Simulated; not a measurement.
# BAs: alloy series

Base system: BAs in the zinc blende structure (space group F-43m, No. 216; a = 4.809 Å).

The other end (x = 1) is BP in the zinc blende structure (space group F-43m, No. 216): 11.76 Å³/atom, gap 1.25 eV.

P replaces a fraction x of As; each row is one arrangement (x, atoms in the cell, starting space group or random), fully relaxed.

All numbers come from PBE, no SOC.

```csv
P fraction x,volume per atom (Å³/atom)
0,13.905
"0.25 (P-4m2, 8 atoms)",13.339
"0.25 (Pmm2, 8 atoms)",13.336
"0.25 (Cm, 8 atoms)",13.338
"0.333 (Imm2, 6 atoms)",?
"0.5 (Cm, 8 atoms)",12.784
"0.5 (Pmn2_1, 8 atoms)",12.790
"0.667 (I-4m2, 6 atoms)",12.441
1,11.763
```

Question: Fit V(x) = (1 − x) V(0) + x V(1) − b x(1 − x) with the ends held (b = 0 is Vegard's rule) to the rows shown and predict the withheld row.

Answer: Least squares on the printed values gives b = 0.18 Å³/atom, against 13.192 Å³/atom from the straight line alone (largest residual 0.006 Å³/atom); this predicts 13.153 Å³/atom, and the run gives 13.146 Å³/atom, 0.007 lower.

Each cell is one ordered arrangement of few atoms, which overstates ordering effects compared with a random alloy. Stability against distortions was not tested.
